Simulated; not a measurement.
## Pressure series in GaN

Take GaN in the zinc blende structure (space group F-43m, No. 216; a = 4.4982 Å) as the base.

Cell and atoms are relaxed at each pressure.

The values are results of DFT with r2SCAN, PAW potentials and a 500 eV plane-wave cutoff, no spin-orbit coupling, earlier PAW set, not measurements.

Notes on the quantities. hole mass: degenerate bands, along [100].

| case | band gap | hole mass | volume per atom |
|---|---|---|---|
| base | 2.17 eV | 0.18, 0.86, 0.86 mₑ (at Γ) | 11.38 Å³ |
| pressure −2 GPa | 2.10 eV | 0.17, 0.86, 0.86 mₑ (at Γ) | 11.50 Å³ |
| pressure −1 GPa | 2.13 eV | 0.18, 0.86, 0.86 mₑ (at Γ) | 11.44 Å³ |
| pressure 0.3 GPa | 2.18 eV | 0.18, 0.85, 0.85 mₑ (at Γ) | 11.36 Å³ |
| pressure 0.7 GPa | 2.19 eV | 0.18, 0.85, 0.85 mₑ (at Γ) | 11.34 Å³ |
| pressure 1.5 GPa | 2.22 eV | 0.18, 0.82, 0.82 mₑ (at Γ) | 11.29 Å³ |
| pressure 3 GPa | [?] | 0.18, 0.85, 0.85 mₑ (at Γ) | [?] |
| pressure 5 GPa | 2.33 eV | 0.19, 0.84, 0.84 mₑ (at Γ) | [?] |
| pressure 7.5 GPa | 2.41 eV | 0.19, 0.84, 0.84 mₑ (at Γ) | 10.98 Å³ |
| pressure 10 GPa | 2.48 eV | 0.20, 0.83, 0.83 mₑ (at Γ) | [?] |

Q: Fill in the withheld entries from the trend.

A: 
- pressure 3 GPa, band gap: 2.27 eV
- pressure 3 GPa, volume per atom: 11.21 Å³
- pressure 5 GPa, volume per atom: 11.10 Å³
- pressure 10 GPa, volume per atom: 10.86 Å³

Load acts through the strain it causes; cell and atoms are relaxed under it. Effective masses come from finite differences of ±0.01 Å⁻¹, and the heavy-hole values scatter by a few hundredths of mₑ: the dip to 0.82 mₑ at 1.5 GPa is numerical noise, not an effect of pressure. Stability against distortions was not tested. Tetrahedral semiconductors of this kind turn to denser phases somewhere between about 1 and 50 GPa; those were not computed, so compressed cells here can lie past the real transition. This is not the structure that GaN has at room temperature and ambient pressure.
